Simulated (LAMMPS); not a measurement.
System: a symmetric tilt boundary about [1-10] in Ni (fcc), boundary plane (112) of one grain on (-1-12) of the other.

Method: classical force field (static), pair style eam, the elements' _u3.eam files (universal-3 set of Foiles, Baskes and Daw); code LAMMPS.

Starting crystal:

```
Ni
1.0
    3.52000     0.00000     0.00000
    0.00000     3.52000     0.00000
    0.00000     0.00000     3.52000
Ni
4
Direct
  0.00000   0.00000   0.00000
  0.00000   0.50000   0.50000
  0.50000   0.00000   0.50000
  0.50000   0.50000   0.00000
```

Q: Give the disorientation (full cubic symmetry), the boundary energy (lowest found) as this potential yields it.

A: disorientation (full cubic symmetry): 60.00 °; boundary energy (lowest found): 0.862 J/m².
